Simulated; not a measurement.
Results of r²SCAN (plane waves, PAW) for BaAl4 (I4/mmm, No. 139).

Numerical settings: plane-wave cutoff 560 eV, 18×18×18 k mesh, Fermi–Dirac smearing 0.05 eV, scalar-relativistic PAW data made under PBE.

Response to compression and expansion:

Shape and atoms are relaxed at each volume.

| V (Å³/atom) | P (GPa) | c (Å) | a (Å) |
|---|---|---|---|
| 22.680 | 2.42 | 11.205 | 4.499 |
| 23.152 | 1.15 | 11.266 | 4.533 |
| 23.625 | 0.01 | 11.329 | 4.567 |
| 24.097 | -1.03 | 11.390 | 4.600 |
| 24.570 | -1.96 | 11.452 | 4.632 |

Note: the bulk modulus comes from volumes at which shape and atoms were relaxed.
